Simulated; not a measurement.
We consider AlB2-type AlB2, described by PBE (plane waves, PAW).

Numerical settings: plane-wave cutoff 520 eV, 24×24×20 k mesh (along the axes of the cell as run), Fermi–Dirac smearing of the program's default width, scalar-relativistic PAW data made under PBE.

Computed at the level's own relaxed cell.

Elastic tensor (GPa, Voigt notation, ions relaxed):

```
  552.5    99.0     5.8     0.0     0.0     0.0
   99.0   552.5     5.8     0.0     0.0     0.0
    5.8     5.8   379.3     0.0     0.0     0.0
    0.0     0.0     0.0    38.2     0.0     0.0
    0.0     0.0     0.0     0.0    38.2     0.0
    0.0     0.0     0.0     0.0     0.0   226.8
```

### Question
Work out the Voigt, Reuss and Hill averages of the bulk and shear moduli, Young's modulus and Poisson's ratio from the printed constants.

### Answer
K_V = [C11 + C22 + C33 + 2(C12 + C13 + C23)]/9 = [1484.3 + 2 × 110.6]/9 = 189.5 GPa. G_V = [1484.3 − 110.6 + 3 × 303.2]/15 = 152.2 GPa. From the compliances S = C⁻¹, K_R = 178.1 and G_R = 76.0 GPa. Hill means: K = 183.8, G = 114.1 GPa. E = 9KG/(3K + G) = 284 GPa, ν = (3K − 2G)/(6K + 2G) = 0.24, K/G = 1.61.

The computed numbers hold no vibrational or temperature effects.
